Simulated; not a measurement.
## Worked example: self-consistent single point of SiRu (Pm-3m, 2 atoms in the cell) in the unnamed code

Method of the run: LDA (PW92), default PAW files made with PBE (plane waves; the unnamed code).

Input:

Unnamed-code input:
```yaml
crystal:
  lattice:
    - [2.91612000, 0.00000000, 0.00000000]
    - [0.00000000, 2.91612000, 0.00000000]
    - [0.00000000, 0.00000000, 2.91612000]
  atoms:
    - { symbol: Si, position: [0.50000000, 0.50000000, 0.50000000] }
    - { symbol: Ru, position: [0.00000000, 0.00000000, 0.00000000] }
basis:
  ecutwfc: 30.9 Ry
kpoints:
  mp_grid:
    grid: [8, 8, 8]
hamiltonian:
  xc: lda
  pseudopotentials:
    kind: paw
scf:
  occupations:
    method: fermi_dirac
    width: 0.0073 Ry
output:
  forces: true
  eigenvalues: true
  stress: true
```

The program printed (abridged):

```
WARN dft: RAYON_NUM_THREADS=1 ignored (pool sized by the plan → 1); use --threads N
Pseudopotentials: kind: paw
Pseudopotential: Si, paw, valence charge 4
Pseudopotential: Ru, paw, valence charge 16
Crystal: 2 atoms, lattice volume = 24.798 Å³
Basis set: ecut = 420.4159175005146 eV, 461 PW (Γ)
Bands: 14, of which v1, the nominal top of the filled ones, is band 10 counted from 1 (9 counted from 0)
Symmetry: 48 space group operations
Space group: Pm-3m (ITA 221), of the structure as read, at distance tolerance 2.9e-5 Å
k-points: 35 of 512
PAW frozen core: Si, regenerated for the run's functional, and the local potential with it
PAW frozen core: Ru, regenerated for the run's functional, and the local potential with it
Initial density: superposition of atomic densities (neutral atoms: chi_scale 0, normalization atom), corrected by the library's trained network
Initial wavefunctions: pseudopotential atomic-orbital guess
Eigensolver: davidson
Functional: x = slater, c = lda
SCF iter   1: F=—  HF=-6368.356800 eV  |F-HF|=—  |Δ(HF+E_count)|=         —  Δρ=1.00e-2  dr2=2.70e-2  ethr=1.77e-3  ⟨swp⟩=5.1  Hψ=2717  notcnv=0
all-band conjugate gradients solve this SCF's bands
preconditioner: auto → none
SCF iter   2: F=—  HF=-6368.351481 eV  |F-HF|=—  |Δ(HF+E_count)|=   5.32e-3  Δρ=3.33e-3  dr2=2.07e-3  ethr=1.35e-4  ⟨swp⟩=1.1  Hψ=772  notcnv=0
SCF iter   3: F=—  HF=-6368.350895 eV  |F-HF|=—  |Δ(HF+E_count)|=   5.86e-4  Δρ=7.27e-4  dr2=6.00e-5  ethr=1.04e-5  ⟨swp⟩=2.1  Hψ=602  notcnv=0
SCF iter   4: F=—  HF=-6368.350886 eV  |F-HF|=—  |Δ(HF+E_count)|=   9.38e-6  Δρ=9.14e-5  dr2=8.19e-7  ethr=3.00e-7  ⟨swp⟩=2.1  Hψ=623  notcnv=0
iter 5 did not close the SCF: its close was put off for the readings that it lacked (scf_convergence_deferred on its scf_iter line)
SCF iter   5: F=-6368.350886 eV  HF=-6368.350886 eV  |F-HF|=1.84e-9  |Δ(HF+E_count)|=   4.42e-8  Δρ=7.45e-6  dr2=5.18e-9  ethr=4.09e-9  ⟨swp⟩=2.5  Hψ=823  notcnv=0
SCF iter   6: F=-6368.350886 eV  HF=-6368.350886 eV  |F-HF|=5.46e-12  |Δ(HF+E_count)|=   1.25e-9  Δρ=8.32e-7  dr2=3.54e-11  ethr=2.59e-11  ⟨swp⟩=1.6  Hψ=1513  notcnv=0
SCF 1 converged in 6 iterations: F = -6368.350886 eV  dr2 = 3.54e-11
SCF converged after 6 iterations
Free energy (F): -6368.350886 eV
Harris-Foulkes:  -6368.350886 eV  (|F-HF|=5.46e-12)
Internal energy: -6368.342488 eV  (E = F + TS)
E sigma→0 (E₀):  -6368.346687 eV
Entropy (-TS):   -0.008398 eV (-4.199 meV/atom)
Fermi energy:    19.534193 eV
--- Per-component energies (eV) ---
  E_band       = -71.028567
  E_kinetic    = 563.523625
  E_local      = -1655.004602  (includes V_loc(G=0)·N_el)
  E_nonlocal   = 374.730507
  E_hartree    = 582.407055
  E_xc         = -247.749061
  E_vxc        = -290.574512  (∫ρ·V_xc dr)
  E_paw        = -3828.053402  (= ΣΔE_a)
  E_vpaw       = -228.517546  (= ΣTr[D̂ρ^β])
  E_aug_tail   = -0.000255  (compensation charges beyond the density's cutoff)
  E_ewald      = -2158.852372
  E_core_change = 0.656016  (= ΣΔE_core)
  E_smearing   = -0.008398  (= −TS)
  E_closure    = 0.000000  (closes the sum)
  Σ components = -6368.350886   (vs F -6368.350886, Δ=0.00e0)
--- Forces (eV/Å), atoms counted from 1 ---
  atom   1  Si    -0.00000000     0.00000000    -0.00000000
  atom   2  Ru    -0.00000000    -0.00000000     0.00000000
  max |Σ_I F_I| component: 1.18e-30 eV/Å
--- Stress (GPa, compression-positive) ---
       -6.812671       0.000000       0.000000
        0.000000      -6.812671       0.000000
        0.000000       0.000000      -6.812671
  P = ⅓ Tr σ = -6.8127 GPa (-68.127 kbar)
  The stress holds the Pulay correction. Without it, at fixed plane waves, as pw.x and ABINIT print it: P = -6.8554 GPa
--- Band table (eV; the first three rows and the last of 35) ---
  k-point 0: bands = ["-53.4112", "-23.4012", "-23.4012", "-23.4012", "6.1776", "14.1944", "14.1944", "18.4616", "18.4616", "18.4616", "21.9651", "21.9651", "21.9651", "28.8264"]
  k-point 1: bands = ["-53.4079", "-23.4435", "-23.3975", "-23.3975", "6.4809", "14.2017", "14.3168", "17.8873", "17.8873", "18.5091", "21.0245", "22.7583", "22.7583", "28.1064"]
  k-point 2: bands = ["-53.3998", "-23.5448", "-23.3885", "-23.3885", "7.3534", "13.7772", "14.6364", "16.9453", "16.9453", "18.6267", "19.9867", "24.3867", "24.3867", "26.6302"]
  k-point 34: bands = ["-53.3442", "-23.6127", "-23.6127", "-23.6127", "12.2609", "12.2609", "12.2609", "16.0902", "20.1248", "20.1248", "22.1658", "22.1658", "22.1658", "25.8275"]
```

The run converged in 6 iterations.

The starting cell comes from a database of computed structures (which also holds hypothetical and non-ambient phases and stackings), without a prior relaxation at this level. Spin polarisation is off. With a pressure of about -7 GPa the cell is away from its equilibrium volume at this level. The unnamed code's pressure includes its estimate of the finite-basis (Pulay) stress.
